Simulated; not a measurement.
(MgSe)1/(ScAs)13 rock salt (110) superlattice on MgSe

A (110) superlattice of 1 layers of MgSe and 13 of ScAs (both in the rock salt type), in-plane lattice that of MgSe; the cell holds Mg1Se1Sc13As13.

Computed with PBE (plane waves to 420 eV, PAW). Scalar-relativistic, without spin–orbit coupling. Its k-point mesh 10×7×2, Fermi–Dirac width 0.05 eV.

- period: 27.15 Å
- in-plane lattice vector: 3.895 Å
- strain of bulk ScAs held on this lattice, in plane and along the normal: +0.44 %, then -0.27 %
- PBE gap of the superlattice by band count: none or nearly none, so that it is metallic at this level

```yaml
crystal:
  lattice:
    - [3.89453, 0.00000, 0.00000]
    - [0.00000, 5.50740, 0.00000]
    - [0.00000, 0.00000, 27.14598]
  atoms:
    - { symbol: Mg, position: [0.00000, 0.00000, 0.00000] }
    - { symbol: Se, position: [0.00000, 0.50000, 0.00000] }
    - { symbol: Sc, position: [0.50000, 0.50000, 0.07438] }
    - { symbol: As, position: [0.50000, 0.00000, 0.07223] }
    - { symbol: Sc, position: [0.00000, 0.00000, 0.14286] }
    - { symbol: As, position: [0.00000, 0.50000, 0.14371] }
    - { symbol: Sc, position: [0.50000, 0.50000, 0.21547] }
    - { symbol: As, position: [0.50000, 0.00000, 0.21504] }
    - { symbol: Sc, position: [0.00000, 0.00000, 0.28614] }
    - { symbol: As, position: [0.00000, 0.50000, 0.28621] }
    - { symbol: Sc, position: [0.50000, 0.50000, 0.35762] }
    - { symbol: As, position: [0.50000, 0.00000, 0.35751] }
    - { symbol: Sc, position: [0.00000, 0.00000, 0.42875] }
    - { symbol: As, position: [0.00000, 0.50000, 0.42872] }
    - { symbol: Sc, position: [0.50000, 0.50000, 0.50000] }
    - { symbol: As, position: [0.50000, 0.00000, 0.50000] }
    - { symbol: Sc, position: [0.00000, 0.00000, 0.57125] }
    - { symbol: As, position: [0.00000, 0.50000, 0.57128] }
    - { symbol: Sc, position: [0.50000, 0.50000, 0.64238] }
    - { symbol: As, position: [0.50000, 0.00000, 0.64249] }
    - { symbol: Sc, position: [0.00000, 0.00000, 0.71386] }
    - { symbol: As, position: [0.00000, 0.50000, 0.71379] }
    - { symbol: Sc, position: [0.50000, 0.50000, 0.78453] }
    - { symbol: As, position: [0.50000, 0.00000, 0.78496] }
    - { symbol: Sc, position: [0.00000, 0.00000, 0.85714] }
    - { symbol: As, position: [0.00000, 0.50000, 0.85629] }
    - { symbol: Sc, position: [0.50000, 0.50000, 0.92562] }
    - { symbol: As, position: [0.50000, 0.00000, 0.92777] }
```
